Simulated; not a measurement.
```
CELL_PARAMETERS angstrom
      3.44277     0.00000     0.00000
     -1.72139     2.98153     0.00000
      0.00000     0.00000    28.26012
ATOMIC_POSITIONS crystal
  Be 0.00000 0.00000 0.99999
  S  0.00000 0.00000 0.07504
  Be 0.66667 0.33333 0.10007
  S  0.66667 0.33333 0.17474
  Be 0.33333 0.66667 0.19969
  S  0.33333 0.66667 0.27440
  Be 0.00000 0.00000 0.29952
  S  0.00000 0.00000 0.37458
  Be 0.33333 0.66667 0.39979
  S  0.33333 0.66667 0.47481
  Be 0.00000 0.00000 0.50002
  S  0.00000 0.00000 0.57504
  Be 0.33333 0.66667 0.60026
  S  0.33333 0.66667 0.67528
  Be 0.00000 0.00000 0.70049
  S  0.00000 0.00000 0.77550
  Be 0.33333 0.66667 0.80053
  S  0.33333 0.66667 0.87521
  Be 0.66667 0.33333 0.90016
  S  0.66667 0.33333 0.97487
```

Computed with PBE (plane waves to 420 eV, PAW). No spin–orbit coupling; PBE gaps are too small against experiment. Its k-point mesh 9×9×2, Fermi–Dirac width 0.01 eV.

Task: Which polytype is this, and how does it compare with the cubic form?

Result: BeS 10H (hcchhhhhcc), stacking ACBABABABC, hexagonality 60 %, space group P3m1 (a stacking that need not occur in nature); +3.6 meV/atom against 3C, layer spacing over a = 0.8209 (ideal 0.8165).
